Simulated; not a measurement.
The reference is SnO in the litharge type structure (space group P4/nmm, No. 129; a = 3.793 Å, c = 4.764 Å; layered, stacked along the Cartesian z axis). Axes: x, y, z lie along a, b, c of the conventional cell.

The values are results of DFT with r2SCAN+rVV10, PAW potentials and a 500 eV plane-wave cutoff, no spin-orbit coupling, not measurements.

One change was made to it. Results:

```json
[
 {"quantity": "band gap", "base": "0.01 eV", "after": "0.23 eV"},
 {"quantity": "volume per atom", "base": "17.14 Å³", "after": "17.41 Å³"},
 {"quantity": "gap character", "base": "indirect, Γ → M", "after": "indirect, Γ → M"}
]
```

Problem. What was done to the base? Under biaxial strain, the out-of-plane axis was relaxed.
A. uniaxial stress, 5 GPa tension along x
B. biaxial strain +1.21 %, plane normal [001]
C. biaxial strain +1.80 %, plane normal [001]

Solution. B, biaxial strain +1.21 %, plane normal [001]. For comparison, the band gap in the other runs: uniaxial stress, 5 GPa tension along x gives 0.43 eV; biaxial strain +1.80 %, plane normal [001] gives 0.33 eV.

Stability under load was not tested beyond the relaxation. The final runs are not spin-polarised. The small gap of SnO may grow at a better level of theory. Labels are those of the standard path for the cell's own space group.
